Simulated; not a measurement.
The starting structures come from a database of crystals and need not be the phases stable at ambient conditions.

 Where the default PAW files enter, the runs use the earlier of the program's two default sets.

Evanescent states of BaS (Fm-3m, rock salt, not sure to be the ambient phase, 2 atoms a cell, 33.6 Å³ an atom) along the normal of (001)

Computed with r2SCAN (plane waves, PAW).

The gap is the functional's own, uncorrected, and κ follows it; spin-orbit coupling is left out.

Energies count from the valence-band top; κ is the least over a 8×8 mesh across the current.

```json
[
 {"E (eV)": "0.07", "κ (1/Å)": "0.064", "where": "Γ"},
 {"E (eV)": "0.20", "κ (1/Å)": "0.107", "where": "Γ"},
 {"E (eV)": "0.33", "κ (1/Å)": "0.134", "where": "Γ"},
 {"E (eV)": "0.46", "κ (1/Å)": "0.154", "where": "Γ"},
 {"E (eV)": "0.58", "κ (1/Å)": "0.169", "where": "Γ"},
 {"E (eV)": "0.71", "κ (1/Å)": "?", "where": "Γ"},
 {"E (eV)": "0.84", "κ (1/Å)": "0.192", "where": "Γ"},
 {"E (eV)": "0.97", "κ (1/Å)": "?", "where": "Γ"},
 {"E (eV)": "1.10", "κ (1/Å)": "?", "where": "Γ"},
 {"E (eV)": "1.24", "κ (1/Å)": "?", "where": "Γ"},
 {"E (eV)": "1.36", "κ (1/Å)": "?", "where": "Γ"},
 {"E (eV)": "1.50", "κ (1/Å)": "?", "where": "Γ"},
 {"E (eV)": "1.62", "κ (1/Å)": "?", "where": "Γ"},
 {"E (eV)": "1.75", "κ (1/Å)": "?", "where": "Γ"},
 {"E (eV)": "1.89", "κ (1/Å)": "?", "where": "Γ"},
 {"E (eV)": "2.02", "κ (1/Å)": "0.215", "where": "off Γ"},
 {"E (eV)": "2.15", "κ (1/Å)": "0.192", "where": "off Γ"},
 {"E (eV)": "2.27", "κ (1/Å)": "0.164", "where": "off Γ"},
 {"E (eV)": "2.40", "κ (1/Å)": "0.128", "where": "off Γ"},
 {"E (eV)": "2.54", "κ (1/Å)": "0.073", "where": "off Γ"}
]
```

**Question.** Fill in the missing entries.

**Answer.** 
- 0.71, κ (1/Å): 0.182
- 0.97, κ (1/Å): 0.201
- 1.10, κ (1/Å): 0.208
- 1.24, κ (1/Å): 0.214
- 1.36, κ (1/Å): 0.218
- 1.50, κ (1/Å): 0.222
- 1.62, κ (1/Å): 0.225
- 1.75, κ (1/Å): 0.227
- 1.89, κ (1/Å): 0.228
